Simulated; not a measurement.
Pt: response to strain

The parent structure is Pt in the fcc (Cu type) structure (space group Fm-3m, No. 225; a = 3.972 Å; relaxed with 0.1 eV smearing). Axes: x, y, z lie along the cube axes.

Strains are applied to the cell and any free atomic positions relax; under biaxial strain the out-of-plane vector relaxes too.

Computed with plane-wave PAW DFT at the PBE level (unnamed code 420 eV), no SOC.

Notes on the quantities. energy relative to the base: free energy F.

```csv
"biaxial strain, plane normal [111], relaxed out of plane (%)",energy relative to the base (meV/atom)
-2.5,21.6
-2.08,14.6
-1.67,?
-1.25,5.0
-0.83,2.2
-0.42,0.5
0,0.0
```

Task: Fit ΔE = Aε² + Bε³ (ε in %) to the rows shown and predict the withheld row.

Result: Least squares on the printed values gives A = 2.97 and B = -0.19 meV/atom (largest residual 0.0 meV/atom); this predicts 9.2 meV/atom, and the run gives 9.2 meV/atom, in agreement.

Stability against distortions was not tested. The final runs are not spin-polarised.
